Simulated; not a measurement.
TiO2 (Pbcn, No. 60; high-pressure phase) was calculated with PBEsol (plane waves, PAW).

Settings: plane-wave cutoff 520 eV, 8×6×8 k mesh (along the axes of the cell as run), no spin polarisation, scalar-relativistic PAW data made under PBE.

Cell (relaxed at this level):

```
TiO2
1.0
    4.53780     0.00000     0.00000
    0.00000     5.49479     0.00000
    0.00000     0.00000     4.87892
Ti O
4 8
Cartesian
  2.26890   3.70984   3.65919
  2.26890   1.78495   1.21973
  0.00000   4.53234   1.21973
  0.00000   0.96245   3.65919
  3.30550   3.39689   0.39615
  1.23230   2.09790   4.48278
  3.50120   4.84529   2.83561
  1.03660   0.64950   2.04331
  1.03660   4.84529   4.48278
  3.50120   0.64950   0.39615
  1.23230   3.39689   2.04331
  3.30550   2.09790   2.83561
```

Question: Predict the Voigt–Reuss–Hill bulk modulus, Voigt–Reuss–Hill shear modulus (Hill average), Young modulus and Poisson ratio.

Answer: 
- Voigt–Reuss–Hill bulk modulus: 223 GPa
- Voigt–Reuss–Hill shear modulus (Hill average): 88.0 GPa
- Young modulus: 233 GPa
- Poisson ratio: 0.326

Note: the relaxation could not lower the start's symmetry, so the cell can be a saddle point above a distorted one.

Elastic constants are with the ions relaxed.

Static lattice: no zero-point or thermal effects.

It cost around 2.7 core-hours (rough) of CPU time.

The program is an electronic-structure code.
